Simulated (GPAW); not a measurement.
A self-consistent single point of BP (Imm2, 2 atoms in the cell) with GPAW.

Method: PBE, real-space grid, GPAW PAW datasets PBE (gpaw-data 1.0.1) (GPAW).

The change in words: 1 x 1 x 1 supercell, one P atom moved by 0.02 angstrom along z. Reference geometry:
```yaml
crystal:
  lattice:
    - [0.00000, 2.28135, 2.28135]
    - [2.28135, 0.00000, 2.28135]
    - [2.28135, 2.28135, 0.00000]
  atoms:
    - { symbol: B, position: [0.00000, 0.00000, 0.00000] }
    - { symbol: P, position: [0.25000, 0.25000, 0.25000] }
```

Reference input (self-consistent single point, DFT PBE, real-space grid, GPAW PAW datasets PBE (gpaw-data 1.0.1)): mode = fd; h = 0.2 Å; xc = PBE; kpts = 7 7 7; mesh shift (steps) = 0 0 0; occupations.name = fermi-dirac; occupations.width = 0.05 eV; nbands = -4; convergence.bands = -2; symmetry.symmorphic = false; symmetry.tolerance = 0.0005; maxiter = 150. This run's input differs from it in these lines:

```diff
@@ -8,3 +8,3 @@
               positions=[[0.000000, 0.000000, 0.000000],
-                         [1.140675, 1.140675, 1.140675]],
+                         [1.140675, 1.140675, 1.160673]],
               pbc=True)
```

The program printed (abridged):

```
     iter     time        total  log10-change:
                         energy   eigst   dens
iter:   1 --:--:--   -13.297444   +1.50
iter:   2 --:--:--   -13.275122   +0.71  -0.72
iter:   3 --:--:--   -12.876544   +0.37  -0.74
iter:   4 --:--:--   -12.810930   +0.01  -1.02
iter:   5 --:--:--   -12.797390   -0.51  -1.24
iter:   6 --:--:--   -12.798817   -0.89  -1.73
iter:   7 --:--:--   -12.795209c  -1.26  -1.67
iter:   8 --:--:--   -12.789933   -1.42  -1.72
iter:   9 --:--:--   -12.789906   -1.85  -2.68
iter:  10 --:--:--   -12.789913c  -2.12  -3.13
iter:  11 --:--:--   -12.789910c  -2.36  -3.09
   [... lines left out ...]
iter:  14 --:--:--   -12.789912c  -3.09  -3.72
iter:  15 --:--:--   -12.789910c  -3.29  -3.58
iter:  16 --:--:--   -12.789910c  -3.60  -4.01c
iter:  17 --:--:--   -12.789910c  -3.81  -4.05c
iter:  18 --:--:--   -12.789910c  -4.04  -4.08c
iter:  19 --:--:--   -12.789910c  -4.27  -4.59c
iter:  20 --:--:--   -12.789910c  -4.45  -4.67c
   [... 8 lines left out ...]
iter:  29 --:--:--   -12.789910c  -6.59  -5.16c
iter:  30 --:--:--   -12.789910c  -6.82  -5.23c
iter:  31 --:--:--   -12.789910c  -7.03  -5.62c
iter:  32 --:--:--   -12.789910c  -7.26  -5.66c
iter:  33 --:--:--   -12.789910c  -7.44c -5.75c
Converged after 33 iterations.

Dipole moment: (-4.717083, -4.717083, -4.618234) |e|*Ang

Energy contributions relative to reference atoms: (reference = -9972.403226)

Kinetic:        +12.054076
Potential:      -10.692443
External:        +0.000000
XC:             -14.290320
Entropy (-ST):   -0.000000
Local:           +0.138777
SIC:             +0.000000
--------------------------
Free energy:    -12.789910
Extrapolated:   -12.789910

Showing only first 2 kpts
 Kpt  Band  Eigenvalues  Occupancy
  0     2      7.99783    2.00000
  0     3      8.14802    1.99993
  0     4     11.27315    0.00000
  0     5     11.37402    0.00000

  1     2      5.30611    2.00000
  1     3      7.53483    2.00000
  1     4     12.24165    0.00000
  1     5     12.57262    0.00000

Fermi level: 8.66111

Gap: 1.111 eV
Transition (v -> c):
  (s=0, k=0, n=3, [0.00, 0.00, 0.00]) -> (s=0, k=60, n=4, [0.43, 0.43, 0.00])
Direct/indirect transitions are different
Direct gap: 3.125 eV
Transition at: (s=0, k=0, n=3, [0.00, 0.00, 0.00])
Energy (eV): -12.78991

Forces in eV/Ang:
  0 B     0.00000   -0.00000    0.37791
  1 P     0.00000   -0.00000   -0.36817
```

The run converged in 33 iterations. Against the reference run the free energy goes up by 1.0 meV/atom, the largest force goes from 0.000 to 0.378 eV/Å and the gap on the mesh goes from 1.266 to 1.111 eV. The energy rise is not reliable: it is clearly smaller than the forces imply for a shift of 0.02 Å. On a real-space grid this coarse, the energy also changes as an atom moves relative to the grid points (the egg-box effect), here by about as much as the rise itself. The forces on the two atoms don't quite cancel for the same reason.

The starting cell has typed, rounded lattice constants, without a prior relaxation at this level. Its lattice was rescaled by up to half a per cent. For this run, on top of that: 1 x 1 x 1 supercell, one P atom moved by 0.02 angstrom along z.
